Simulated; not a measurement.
BN (model structure, started from the alpha GeTe type, R3m, No. 160, 2 atoms in the cell)

The numbers are results of PBEsol (PAW), not measurements.

Numerical settings: plane-wave cutoff 500 eV, 20×20×20 k mesh, Fermi–Dirac smearing 0.05 eV, scalar-relativistic PAW data made under PBE.

Cell (relaxed at this level):

Space group R3m, hexagonal axes (No. 160); a = 2.504 Å, b = 2.504 Å, c = 10.487 Å, α = 90.00°, β = 90.00°, γ = 120.00°

```csv
atom,site,symmetry,x,y,z
B,3a,3m,0.0000,0.0000,0.1666
N,3a,3m,0.0000,0.0000,0.8334
```
(The calculation used a cell of 2 atoms; values per cell refer to that cell.)

| Quantity | Result |
|---|---|
| band gap | 4.21 eV (on the SCF k mesh) |

Note: the relaxation could raise the start's symmetry but not lower it, so the cell can be a saddle point; the cell has widely spaced layers and the level no dispersion term, so their spacing and the moduli can rest on weak binding.

The computed numbers hold no vibrational or temperature effects.

A model structure was made by putting elements into a prototype or built by hand; it is no filed structure, need not be a known phase, and can be a saddle point held by its symmetry.
